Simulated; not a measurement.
**CrF2 (P2₁/c, No. 14)**

Level of theory: PBE-D3(BJ) (plane waves, PAW).

Settings: plane-wave cutoff 500 eV, 14×8×8 k mesh (along the axes of the cell as run), Fermi–Dirac smearing 0.05 eV, spin-polarised start, scalar-relativistic PAW data made under PBE.

Cell (relaxed at this level):

CrF$_{2}$ is modelled in the monoclinic space group P2₁/c (No. 14), Pearson symbol mP6. Cell: a = 3.6060 Å, b = 4.6727 Å, c = 5.5147 Å, α = γ = 90.00°, β = 121.18°. Cr on 2a is coordinated by 4 F at 1.978–1.990 Å and 2 F at 2.525 Å (octahedral). F on 4e is surrounded by 2 Cr at 1.978–1.990 Å and 1 Cr at 2.525 Å (trigonal planar). (Neighbours: up to the widest gap in distance over summed covalent radii, below 1.35, at either atom; cation-cation and far metal-metal contacts left out.)

For CrF2 (P2₁/c, No. 14), the band gap comes out as 0.81 eV (on the SCF k mesh).

Note: the magnetic order was assumed, not searched for or taken from measurement.

Static lattice: no zero-point or thermal effects.

Computing time: around 18 core-minutes (rough).
